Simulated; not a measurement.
```
CdS
1.0
    0.00000     2.87841     2.87841
    2.87841     0.00000     2.87841
    2.87841     2.87841     0.00000
S Cd
1 1
Direct
  0.25000   0.25000   0.25000
  0.00000   0.00000   0.00000
```

The cell was generated from a structure type, relaxed within its symmetry, and need not be the phase found at ambient conditions. Dynamical quadrupoles are not included, which affects long acoustic waves in this non-centrosymmetric crystal.

Question: Estimate the lattice thermal conductivity at 400 K from the linearised phonon Boltzmann equation (three-phonon plus isotope scattering), the program, LDA functional, plane-wave PAW (third-order constants from a 54-atom supercell out to 5.3 Å, harmonic mesh 6×6×6, k mesh 6×6×6, scattering mesh 15×15×15).

Answer: κ = 18 W/(m K). Supercell, cutoff and meshes were set by a common rule and not converged for this crystal in particular.
